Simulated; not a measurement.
Output of an unnamed-code run (abridged):

```
WARN dft: RAYON_NUM_THREADS=1 ignored (pool sized by the plan → 1); use --threads N
Pseudopotentials: kind: paw
Pseudopotential: In, paw, valence charge 13
Pseudopotential: Cu, paw, valence charge 19
Pseudopotential: S, paw, valence charge 6
Crystal: 8 atoms, lattice volume = 167.037 Å³
Basis set: ecut = 420.4159175005146 eV, 3275 PW (Γ)
Bands: 53, of which v1, the nominal top of the filled ones, is band 44 counted from 1 (43 counted from 0)
Symmetry: 2 space group operations
Space group: C2 (ITA 5), of the structure as read, at distance tolerance 5.5e-5 Å
k-points: 10 of 27 (time reversal used)
PAW frozen core: In, regenerated for the run's functional, and the local potential with it
PAW frozen core: Cu, regenerated for the run's functional, and the local potential with it
PAW frozen core: S, regenerated for the run's functional, and the local potential with it
Initial density: superposition of atomic densities (neutral atoms: chi_scale 0, normalization atom), corrected by the library's trained network
Initial wavefunctions: pseudopotential atomic-orbital guess
Eigensolver: davidson
Functional: x = slater, c = lda
SCF iter   1: F=—  HF=-27507.841396 eV  |F-HF|=—  |Δ(HF+E_count)|=         —  Δρ=1.25e-2  dr2=1.69e-1  ethr=1.77e-3  ⟨swp⟩=7.4  Hψ=2102  notcnv=0
all-band conjugate gradients solve this SCF's bands
preconditioner: auto → LDOS
SCF iter   2: F=—  HF=-27507.849510 eV  |F-HF|=—  |Δ(HF+E_count)|=   8.11e-3  Δρ=1.27e-2  dr2=1.44e-1  ethr=1.93e-4  ⟨swp⟩=2.7  Hψ=1113  notcnv=0  defer=41
preconditioner: auto → Resta (q_TF=auto, 2.452 Å⁻¹)
SCF iter   3: F=—  HF=-27507.804010 eV  |F-HF|=—  |Δ(HF+E_count)|=   4.55e-2  Δρ=2.95e-3  dr2=9.85e-3  ethr=1.64e-4  ⟨swp⟩=2.0  Hψ=958  notcnv=0  defer=41
SCF iter   4: F=—  HF=-27507.802306 eV  |F-HF|=—  |Δ(HF+E_count)|=   1.70e-3  Δρ=5.13e-4  dr2=4.42e-4  ethr=1.12e-5  ⟨swp⟩=2.0  Hψ=683  notcnv=0  defer=41
SCF iter   5: F=—  HF=-27507.802163 eV  |F-HF|=—  |Δ(HF+E_count)|=   1.42e-4  Δρ=1.40e-4  dr2=5.53e-5  ethr=5.02e-7  ⟨swp⟩=2.0  Hψ=689  notcnv=0  defer=41
SCF iter   6: F=—  HF=-27507.802202 eV  |F-HF|=—  |Δ(HF+E_count)|=   3.85e-5  Δρ=8.86e-5  dr2=7.30e-6  ethr=6.28e-8  ⟨swp⟩=2.0  Hψ=698  notcnv=0  defer=41
SCF iter   7: F=—  HF=-27507.802202 eV  |F-HF|=—  |Δ(HF+E_count)|=   3.48e-7  Δρ=3.97e-5  dr2=1.78e-6  ethr=8.29e-9  ⟨swp⟩=2.0  Hψ=578  notcnv=0  defer=41
SCF iter   8: F=—  HF=-27507.802202 eV  |F-HF|=—  |Δ(HF+E_count)|=   1.23e-7  Δρ=4.45e-5  dr2=2.18e-6  ethr=2.02e-9  ⟨swp⟩=2.0  Hψ=919  notcnv=0  defer=41
SCF iter   9: F=-27507.802202 eV  HF=-27507.802202 eV  |F-HF|=3.23e-8  |Δ(HF+E_count)|=   4.36e-7  Δρ=6.21e-6  dr2=4.63e-8  ethr=1.14e-10  ⟨swp⟩=8.9  Hψ=2244  notcnv=0
SCF 1 converged in 9 iterations: F = -27507.802202 eV  dr2 = 4.63e-8
SCF converged after 9 iterations
Free energy (F): -27507.802202 eV
Harris-Foulkes:  -27507.802202 eV  (|F-HF|=3.23e-8)
Internal energy: -27507.802065 eV  (E = F + TS)
E sigma→0 (E₀):  -27507.802133 eV
Entropy (-TS):   -0.000137 eV (-0.017 meV/atom)
Fermi energy:    7.949790 eV
--- Per-component energies (eV) ---
  E_band       = -1104.946165
  E_kinetic    = 1520.620846
  E_local      = -14692.874992  (includes V_loc(G=0)·N_el)
  E_nonlocal   = 1664.809016
  E_hartree    = 6373.439178
  E_xc         = -987.549978
  E_vxc        = -780.971532  (∫ρ·V_xc dr)
  E_paw        = -13509.985353  (= ΣΔE_a)
  E_vpaw       = -1563.417669  (= ΣTr[D̂ρ^β])
  E_aug_tail   = 0.000429  (compensation charges beyond the density's cutoff)
  E_ewald      = -7878.342394
  E_core_change = 2.081183  (= ΣΔE_core)
  E_smearing   = -0.000137  (= −TS)
  E_closure    = -0.000000  (closes the sum)
  Σ components = -27507.802202   (vs F -27507.802202, Δ=0.00e0)
--- Forces (eV/Å), atoms counted from 1 ---
  atom   1  In     0.00000000     0.00000000    -0.48621954
  atom   2  In     0.00000000     0.00000000     0.10539618
  atom   3  Cu     0.00000000     0.00000000    -0.03467883
  atom   4  Cu     0.00000000     0.00000000     0.02820689
  atom   5  S      0.79357458     0.10983277     0.09974901
  atom   6  S     -0.09586856    -0.55521207     0.09389859
  atom   7  S     -0.79357458    -0.10983277     0.09974901
  atom   8  S      0.09586856     0.55521207     0.09389859
  max |Σ_I F_I| component: 1.07e-7 eV/Å
--- Stress (GPa, compression-positive) ---
       -2.027475       0.500253       0.000000
        0.500253      -2.040771       0.000000
        0.000000       0.000000      -2.427533
  P = ⅓ Tr σ = -2.1653 GPa (-21.653 kbar)
  The stress holds the Pulay correction. Without it, at fixed plane waves, as pw.x and ABINIT print it: P = -2.2058 GPa
--- Band table (eV; the first three rows and the last of 10) ---
  k-point 0: bands = ["-102.8615", "-102.8610", "-60.7190", "-60.7185", "-60.6953", "-60.6952", "-60.6936", "-60.6925", "-7.3875", "-7.3585", "-7.3154", "-6.9930", "-6.9655", "-6.9548", "-6.8655", "-6.8645", "-6.8344", "-6.8164", "-6.3520", [...]
  k-point 1: bands = ["-102.8615", "-102.8610", "-60.7190", "-60.7185", "-60.6953", "-60.6952", "-60.6936", "-60.6925", "-7.4073", "-7.3834", "-7.2795", "-7.1122", "-6.9818", "-6.9747", "-6.8499", "-6.8461", "-6.8334", "-6.8244", "-5.6438", [...]
  k-point 2: bands = ["-102.8615", "-102.8610", "-60.7190", "-60.7184", "-60.6953", "-60.6952", "-60.6936", "-60.6925", "-7.4222", "-7.3563", "-7.2886", "-7.0782", "-6.9845", "-6.9516", "-6.8695", "-6.8561", "-6.8311", "-6.8146", "-5.8641", [...]
  k-point 9: bands = ["-102.8615", "-102.8610", "-60.7190", "-60.7185", "-60.6953", "-60.6952", "-60.6936", "-60.6925", "-7.4297", "-7.3522", "-7.2355", "-7.1881", "-6.9642", "-6.9339", "-6.8691", "-6.8680", "-6.8177", "-6.8166", "-5.3890", [...]
```

The structure:

```
CELL_PARAMETERS angstrom
     -2.74620     2.74620     5.53718
      2.74620    -2.74620     5.53718
      2.74620     2.74620    -5.53718
ATOMIC_POSITIONS crystal
  In 0.50452 0.50452 0.00000
  In 0.25000 0.75000 0.50000
  Cu 0.00000 0.00000 0.00000
  Cu 0.75000 0.25000 0.50000
  S  0.87500 0.89500 0.52000
  S  0.10500 0.62500 0.98000
  S  0.37500 0.35500 0.48000
  S  0.64500 0.12500 0.02000
```

**Question.** Reconstruct the input of this run.

**Answer.** Other spellings and defaults could give the same log, and not every line can be read from it. The input that was run (DFT, LDA (PW92), plane waves, default PAW files made with PBE):

Unnamed-code input:
```yaml
# CuInS2
crystal:
  lattice:
    - [-2.746200, 2.746200, 5.537175]
    - [2.746200, -2.746200, 5.537175]
    - [2.746200, 2.746200, -5.537175]
  atoms:
    - { symbol: In, position: [0.504515, 0.504515, 0.000000] }
    - { symbol: In, position: [0.250000, 0.750000, 0.500000] }
    - { symbol: Cu, position: [0.000000, 0.000000, 0.000000] }
    - { symbol: Cu, position: [0.750000, 0.250000, 0.500000] }
    - { symbol: S, position: [0.875000, 0.895000, 0.520000] }
    - { symbol: S, position: [0.105000, 0.625000, 0.980000] }
    - { symbol: S, position: [0.375000, 0.355000, 0.480000] }
    - { symbol: S, position: [0.645000, 0.125000, 0.020000] }
basis:
  ecutwfc: 30.9 Ry
kpoints:
  mp_grid:
    grid: [3, 3, 3]
hamiltonian:
  xc: lda
  pseudopotentials:
    kind: paw
scf:
  occupations:
    method: fermi_dirac
    width: 0.0007 Ry
output:
  forces: true
  eigenvalues: true
  stress: true
```

The starting cell has typed, rounded lattice constants, without a prior relaxation at this level. Its lattice was rescaled by up to half a per cent. One atom was moved a little off its site on purpose. Spin polarisation is off. The unnamed code's pressure includes its estimate of the finite-basis (Pulay) stress.

The unnamed code is a first-principles code.
